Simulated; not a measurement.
The parent structure is TaC in the rock salt structure (space group Fm-3m, No. 225; relaxed with 0.1 eV smearing).

```xyz
2
Lattice="0.0000 2.2380 2.2380 2.2380 0.0000 2.2380 2.2380 2.2380 0.0000" Properties=species:S:1:pos:R:3 pbc="T T T"
C      0.0000     0.0000     0.0000
Ta     2.2380     2.2380     2.2380
```

Cartesian axes are those of the cell as printed.

Calculations: DFT with PBE, PAW potentials and a 420 eV plane-wave cutoff, scalar-relativistic without spin-orbit coupling, earlier PAW set.

Now apply this change: compressive biaxial strain of 3.51 % in the plane normal to [001], as in epitaxy on a mismatched substrate; the out-of-plane cell vector and the atoms relax.

### Question
How does this affect the out-of-plane strain?

### Answer
The out-of-plane strain amounts to +1.28 %.

### Question
What happens to the in-plane stress?

### Answer
The mean in-plane stress (compression positive) amounts to +35.0 GPa.

Whether these cells are dynamically stable was not tested. The final runs are not spin-polarised. An odd electron count without spin: TaC.
